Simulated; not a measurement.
HfN (rock salt, Fm-3m), quasi-harmonic approximation with r2SCAN density-functional theory (plane waves, PAW). Spin-orbit coupling is not included.

```csv
T (K),α_L (10⁻⁶/K),C_P (J/mol/K),bulk modulus B_T (GPa),γ
50,1.5,9.0,277,1.95
100,3.3,19.8,276,1.92
300,6.8,40.8,270,1.93
550,8.3,48.5,261,1.95
600,8.5,49.3,259,1.96
650,___,49.9,257,1.96
800,9.1,51.5,251,1.97
850,9.2,52.0,___,1.98
```

What belongs in the gaps?


- 650, α_L (10⁻⁶/K): 8.7
- 850, bulk modulus B_T (GPa): 249

No phase change or melting is allowed for: the numbers belong to this structure as given.

The PAW data sets were generated under PBE and serve the other functionals too.

The program is a code for electronic structure.
